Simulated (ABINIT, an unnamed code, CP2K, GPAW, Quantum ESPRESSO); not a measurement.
One structure in several programs: LiBi₂I₂O₂ (P-4m2, 7 atoms in the cell)

Self-consistent single point.

```xyz
7
Lattice="4.2303 0.0000 0.0000 0.0000 4.2303 0.0000 0.0000 0.0000 9.9939" Properties=species:S:1:pos:R:3 pbc="T T T"
Li     0.0000     0.0000     4.9970
Bi     2.1151     0.0000     8.9128
Bi     0.0000     2.1151     1.0811
I      0.0000     2.1151     6.7709
I      2.1151     0.0000     3.2230
O      2.1151     2.1151     0.0000
O      0.0000     0.0000     0.0000
```

All programs got the same cell, k-point mesh and kind of occupations (in the unnamed code's words: kpoints.mp_grid.grid = 5 5 3; scf.occupations.method = gaussian; scf.occupations.width = 0.1 eV); potentials, basis and cutoffs are each program's usual ones.

```csv
code,model,pressure (GPa),largest force (eV/Å),k-points,cutoff
CP2K,"PBEsol, GPW, DZVP-MOLOPT-SR-GTH basis, GTH-PBE potentials (GTH_POTENTIALS)",0.20,0.368,38,grid 450 Ry
ABINIT,"PBEsol, norm-conserving pseudopotentials (PseudoDojo nc-sr-04 PBEsol standard)",-2.23,0.210,12,42 Ha
unnamed code,"PBEsol, PAW files made with PBE",-2.28,0.208,12,default
Quantum ESPRESSO,"PBEsol, PseudoDojo standard norm-conserving (PBESOL) pseudopotentials",-2.23,0.210,12,85 Ry
GPAW,"PBEsol, GPAW PAW datasets PBEsol (made by gpaw-setup)",–,0.231,12,900 eV
```

Size of the force on each atom (eV/Å):

```
code                Li1    Bi2    Bi3     I4     I5     O6     O7
----------------  -----  -----  -----  -----  -----  -----  -----
CP2K              0.000  0.368  0.368  0.116  0.116  0.000  0.000
ABINIT            0.000  0.210  0.210  0.151  0.151  0.000  0.000
unnamed           0.000  0.208  0.208  0.141  0.141  0.000  0.000
Quantum ESPRESSO  0.000  0.210  0.210  0.151  0.151  0.000  0.000
GPAW              0.000  0.231  0.231  0.149  0.149  0.000  0.000
```

A dash marks a value that a program does not give, or that is left out as unsure.

The spread over the programs that give each value: pressure within 2.48 GPa; largest force within 0.160 eV/Å.

The starting cell comes from a database of computed structures (which also holds hypothetical and non-ambient phases and stackings), without a prior relaxation at this level. Its lattice was rescaled by a random factor within 2.5 % of one. On the unnamed code's run: Spin-orbit coupling is off.

Problem. Why do the programs differ, and what cannot be compared?

Solution. Differences of this kind can come from the potentials, where these differ, and from what each basis and cutoff leave unconverged. The valence holds different numbers of electrons (CP2K 39, ABINIT 59, the unnamed code 79, Quantum ESPRESSO 59, GPAW 57). The zero of total energies and Fermi levels follows the potentials and each program's conventions, so they are not compared here. CP2K uses small atom-centred bases, whose incompleteness enters pressures, forces and empty levels differently from a plane-wave cutoff. The unnamed code's pressure is given at a fixed set of plane waves, as the other plane-wave codes print theirs; with its correction for the finite basis it is -2.18 GPa. The pressure of GPAW is left out: its cutoff lies under the one at which its stress was checked. The pressure of CP2K (cutoff grid 450 Ry) stands apart; its basis, cutoff or potentials may be behind it, which these runs do not show. The programs reduce the same mesh by symmetry to different extents, which changes the work and not the result.

Left out of this page: Elk (not drawn, or without a comparable value).

Keys are those of the unnamed code.
